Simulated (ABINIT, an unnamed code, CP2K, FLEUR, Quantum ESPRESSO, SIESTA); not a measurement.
# Code comparison for LaH₃ (I4/mmm, 4 atoms in the cell)

Self-consistent single point.

```
LaH3
1.0
   -1.89546     1.89546     3.08581
    1.89546    -1.89546     3.08581
    1.89546     1.89546    -3.08581
La H
1 3
Direct
  0.00000   0.00000   0.00000
  0.75000   0.25000   0.50000
  0.25000   0.75000   0.50000
  0.50000   0.50000   0.00000
```

All programs got the same cell, k-point mesh and kind of occupations (in the unnamed code's words: kpoints.mp_grid.grid = 6 6 6; scf.occupations.method = fermi_dirac; scf.occupations.width = 0.05 eV); potentials, basis and cutoffs are each program's usual ones.

| code | model | pressure (GPa) | gap on the mesh (eV) | k-points | cutoff |
|---|---|---|---|---|---|
| Quantum ESPRESSO | PBEsol, PseudoDojo standard norm-conserving (PBESOL) pseudopotentials | -4.80 | 0.321 | 30 | 110 Ry |
| SIESTA | GGA PBEsol, numerical atomic orbitals DZP, PseudoDojo PBEsol standard norm-conserving potentials (rewritten from UPF to PSML) | -2.19 | 0.127 | 132 | grid 300 Ry |
| ABINIT | PBEsol, norm-conserving pseudopotentials (PseudoDojo nc-sr-04 PBEsol standard) | -4.80 | 0.321 | 30 | 55 Ha |
| FLEUR | PBEsol, all-electron FLAPW (FLEUR), scalar-relativistic valence | – | 0.324 | 30 | Kmax 4.6 1/bohr |
| CP2K | PBEsol, GPW, DZVP-MOLOPT-SR-GTH basis, GTH-PBE potentials (GTH_POTENTIALS) | -5.47 | – | 112 | grid 500 Ry |
| unnamed code | PBEsol, PAW files made with PBE | -4.79 | 0.320 | 30 | 420 eV |

A dash marks a value that a program does not give, or that is left out as unsure.

No gap is tabulated for CP2K: it is not read from that output, or partly filled or unconverged empty levels leave it unsure.

Gaps are read on the mesh. The true gap can be smaller, as the band edges may lie between the mesh points, and convergence in the mesh was not tested.

The spread over the programs that give each value: pressure within 3.28 GPa; gap on the mesh within 0.197 eV.

The starting cell comes from a database of computed structures (which also holds hypothetical and non-ambient phases and stackings), without a prior relaxation at this level. Its lattice was rescaled by a random factor within 2.5 % of one. On the unnamed code's run: In the base run, with a pressure of about -5 GPa the cell is away from its equilibrium volume at this level.

Q: Why do the programs differ, and what cannot be compared?

A: Differences of this kind can come from the potentials, where these differ, and from what each basis and cutoff leave unconverged. The zero of total energies and Fermi levels follows the potentials and each program's conventions, so they are not compared here. SIESTA and CP2K use small atom-centred bases, whose incompleteness enters pressures, forces and empty levels differently from a plane-wave cutoff. FLEUR treats all electrons, but the usual bases taken here (sphere radii, linearisation, local orbitals, empty states) were not tested for convergence, so the values are no reference for the others. The unnamed code's pressure is given at a fixed set of plane waves, as the other plane-wave codes print theirs; with its correction for the finite basis it is -4.71 GPa. The programs reduce the same mesh by symmetry to different extents, which changes the work and not the result. In the pressure, SIESTA (by 2.61) lies more than 1 GPa from the median of the plane-wave programs. In the gap, SIESTA (by 0.194) lies more than 0.12 eV from the median of the plane-wave programs.

Left out of this page: Elk (not drawn, or without a comparable value).

The unnamed code is a first-principles code.

Keys are those of the unnamed code.
